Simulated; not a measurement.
## BeSO4 (I-4, No. 82)

Method: r²SCAN+rVV10 (plane waves, PAW).

Settings: plane-wave cutoff 500 eV, 12×12×12 k mesh, Fermi–Dirac smearing 0.05 eV, scalar-relativistic PAW data made under PBE.

Cell (relaxed at this level):

```cif
data_Be2O8S2
_chemical_formula_sum 'Be2 S2 O8'
_space_group_name_H-M_alt 'I-4'
_space_group_IT_number 82
_space_group_name_Hall 'I -4'
_cell_length_a 4.42179
_cell_length_b 4.42179
_cell_length_c 6.91070
_cell_angle_alpha 90.000
_cell_angle_beta 90.000
_cell_angle_gamma 90.000
loop_
_atom_site_label
_atom_site_type_symbol
_atom_site_symmetry_multiplicity
_atom_site_Wyckoff_symbol
_atom_site_fract_x
_atom_site_fract_y
_atom_site_fract_z
_atom_site_occupancy
Be1 Be 2 d 0.50000 0.00000 0.25000 1
S1 S 2 a 0.00000 0.00000 0.00000 1
O1 O 8 g 0.35392 0.26656 0.37994 1
```
(The calculation used a cell of 6 atoms; values per cell refer to that cell.)

| Property | Result |
|---|---|
| band gap | 7.86 eV (on the SCF k mesh) |

Computing time: around 11 core-minutes (rough).
